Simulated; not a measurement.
# (MgS)4/(MgSe)5 zinc blende (111) superlattice on MgSe (MgS and MgSe held in this type, which need not be the stable form)

A (111) superlattice of 4 double layers of MgS and 5 of MgSe (both in the zinc blende type), in-plane lattice that of MgSe; the cell holds Mg9S4Se5 (MgS and MgSe held in this type, which need not be the stable form). Offsets are the edge of MgSe less that of MgS.

Methods: PBE (plane waves to 420 eV, PAW); HSE06 (plane waves to 420 eV, PAW). Geometries and values that name no level are of the first. Spin–orbit coupling is left out; PBE gaps are too small against experiment. Its k-point mesh 9×9×1, Fermi–Dirac width 0.01 eV. HSE06 ran on meshes of its own (6×6×2); its edges and gaps are taken over the mesh and over extra points off it, mostly where PBE has its edges.

| Item | Result |
|---|---|
| period | 29.98 Å |
| in-plane lattice vector | 4.239 Å |
| strain of bulk MgS held on this lattice, in plane and along the normal | +5.21 %, then -3.75 % |
| PBE gap of the superlattice over the mesh and listed points off it | 2.49 eV |
| slope of the mean potential energy in MgS | +1.8 MV/cm × e |
| slope of the mean potential energy in MgSe | -1.3 MV/cm × e |
| valence offset, MgSe less MgS (PBE) | +0.28 eV |
| valence offset, MgSe less MgS (HSE06 edges on the PBE line-up) | +0.34 eV |

```yaml
crystal:
  lattice:
    - [4.23909, 0.00000, 0.00000]
    - [-2.11954, 3.67116, 0.00000]
    - [0.00000, 0.00000, 29.98266]
  atoms:
    - { symbol: Mg, position: [0.00000, 0.00000, 0.99924] }
    - { symbol: S, position: [0.00000, 0.00000, 0.08158] }
    - { symbol: Mg, position: [0.33333, 0.66667, 0.10497] }
    - { symbol: S, position: [0.33333, 0.66667, 0.18727] }
    - { symbol: Mg, position: [0.66667, 0.33333, 0.21070] }
    - { symbol: S, position: [0.66667, 0.33333, 0.29299] }
    - { symbol: Mg, position: [0.00000, 0.00000, 0.31642] }
    - { symbol: S, position: [0.00000, 0.00000, 0.39871] }
    - { symbol: Mg, position: [0.33333, 0.66667, 0.42198] }
    - { symbol: Se, position: [0.33333, 0.66667, 0.50869] }
    - { symbol: Mg, position: [0.66667, 0.33333, 0.53739] }
    - { symbol: Se, position: [0.66667, 0.33333, 0.62413] }
    - { symbol: Mg, position: [0.00000, 0.00000, 0.65281] }
    - { symbol: Se, position: [0.00000, 0.00000, 0.73955] }
    - { symbol: Mg, position: [0.33333, 0.66667, 0.76823] }
    - { symbol: Se, position: [0.33333, 0.66667, 0.85496] }
    - { symbol: Mg, position: [0.66667, 0.33333, 0.88367] }
    - { symbol: Se, position: [0.66667, 0.33333, 0.97041] }
```
